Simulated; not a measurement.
Consider a periodic stack without vacuum, MnP-type NiSi (0 1 0) on wurtzite ZnO (1 1 0) (film strained to the substrate, faces as cut): substrate slab Zn16O16, film Ni12Si12, surface cells [[0, 1], [-1, 0]] and [[0, 1], [-1, 0]], film strained by +1.1 and +2.3 %, faces OZn/OZn and NiSi/NiSi as cut (like faces can put a slab off its formula). Its start:

```xyz
56
Lattice="5.6802 0.0000 -0.1159 0.0000 5.2938 0.0703 0.8889 -1.4227 23.1391" Properties=species:S:1:pos:R:3 pbc="T T T"
Zn     5.2951     2.6145     0.4843
Zn     2.6646    -0.0341     0.4959
O      4.7406     4.6818     0.7738
O      3.2437     2.0422     0.7577
Zn     2.2057     2.6874     2.3696
Zn     0.2092     0.0360     2.3575
O      2.0949     4.6819     2.4338
O      0.3240     2.0319     2.4170
Zn     5.0679     2.6553     3.9490
Zn     3.1400     0.0106     3.9458
O      5.0312     4.6578     4.0030
O      3.1759     2.0126     3.9946
Zn     2.2763     2.6237     5.6717
Zn     0.3650    -0.0229     5.6586
O      2.2633     4.6318     5.7020
O      0.3779     1.9848     5.6884
Zn     5.1750     2.5902     7.2637
Zn     3.2654    -0.0560     7.2550
O      5.1630     4.5979     7.2848
O      3.2770     1.9514     7.2760
Zn     2.4001     2.5557     8.9792
Zn     6.1656    -0.0941     8.8474
O      2.3764    -0.7365     8.9168
O      6.1895     1.9081     8.8539
Zn     5.3329     2.4973    10.5725
Zn     3.3663    -0.1357    10.5527
O      5.2384    -0.8011    10.4720
O      3.4519     1.8583    10.5327
Zn     2.7838     2.2640    12.3932
Zn     6.0676    -0.3956    12.2520
O      2.3666    -0.7360    12.1866
O      6.4834     1.8761    12.1023
Ni     4.2035     2.6764    14.2318
Ni     4.8507     0.0163    14.2390
Ni     1.4374     0.1542    15.5826
Ni     2.0255     2.7979    15.5502
Si     0.5436     1.8023    13.9742
Si     2.7896     4.4894    13.9702
Si     3.5604     1.0976    15.7422
Si     5.6094     3.6933    15.6948
Ni     4.3065     2.6484    17.3301
Ni     5.0283    -0.0009    17.2169
Ni     1.5208     0.0743    18.8818
Ni     2.2339     2.7020    18.9273
Si     0.8597     1.7496    17.2910
Si     2.7707     4.3535    17.2591
Si     3.7460     0.9468    18.8933
Si     5.7107     3.6425    18.8957
Ni     4.4576     2.5606    20.5391
Ni     5.0775    -0.0850    20.5363
Ni     1.6406     0.0248    21.9834
Ni     2.3147     2.6746    22.0108
Si     0.9091     1.6427    20.5380
Si     2.9300    -1.0082    20.4277
Si     3.7264     0.9175    22.2026
Si     5.9182     3.5565    22.1888
```

The start was prepared with a machine-learned potential, and the result is one local minimum, with the in-plane cell held and forces under 0.04 eV/Å; the film can end far from its bulk form.

The numbers are results of PBE (plane waves to 420 eV, PAW), not measurements. Spin–orbit coupling is left out; the runs are not spin-polarised; PBE gaps are too small against experiment. Its k-point mesh 5×5×1, Fermi–Dirac width 0.05 eV.

### Question
Predict the relaxed interface.

### Answer
| Item | Result |
|---|---|
| interface area | 30.1 Å² |
| period | 22.85 Å |
| gaps between the outermost planes at the two interfaces | 1.46 and 1.46 Å |
| Ni–Zn contacts across the interfaces within 1.22 times the sum of covalent radii | 8, mean 2.62 Å |
| Si–Zn contacts across the interfaces within 1.22 times the sum of covalent radii | 4, mean 2.80 Å |
| O–Si contacts across the interfaces within 1.22 times the sum of covalent radii | 4, mean 1.70 Å |
| estimate of the barrier | withheld, since the Fermi level falls at or inside a band of the host, which a slab this thin can't settle |
